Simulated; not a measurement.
## CsPbCl3, pressure series

The reference is CsPbCl₃ in the cubic perovskite structure (space group Pm-3m, No. 221; a = 5.736 Å).

Cell and atoms are relaxed at each pressure.

Calculations: PBE, without spin-orbit coupling.

```csv
variant,band gap,hole mass,lattice parameter a,width of the top valence band
base,2.21 eV,0.22 mₑ (at R),5.736 Å,2.05 eV
pressure −2 GPa,2.55 eV,0.30 mₑ (at R),5.972 Å,1.31 eV
pressure −1 GPa,…,0.25 mₑ (at R),…,1.71 eV
pressure 0.3 GPa,2.16 eV,0.21 mₑ (at R),5.710 Å,…
pressure 0.7 GPa,2.10 eV,0.20 mₑ (at R),5.678 Å,2.26 eV
pressure 1.5 GPa,1.97 eV,0.19 mₑ (at R),5.622 Å,2.48 eV
pressure 3 GPa,1.75 eV,0.16 mₑ (at R),5.535 Å,2.85 eV
pressure 5 GPa,1.48 eV,0.13 mₑ (at R),5.440 Å,3.29 eV
pressure 7.5 GPa,1.16 eV,0.10 mₑ (at R),5.347 Å,3.76 eV
pressure 10 GPa,0.87 eV,0.078 mₑ (at R),5.270 Å,4.19 eV
```

Question: Complete the table.

Answer: 
- pressure −1 GPa, band gap: 2.38 eV
- pressure −1 GPa, lattice parameter a: 5.835 Å
- pressure 0.3 GPa, width of the top valence band: 2.14 eV

Spin-orbit coupling, missing from the scalar runs, can matter with Pb. Load acts through the strain it causes; cell and atoms are relaxed under it. Effective masses come from finite differences of ±0.01 Å⁻¹. No phonon test of stability was made. No other phases were tried under pressure. Many cubic perovskites are stable only at high temperature; tilts and polar distortions were not tested. This is not the structure that CsPbCl3 has at room temperature and ambient pressure.
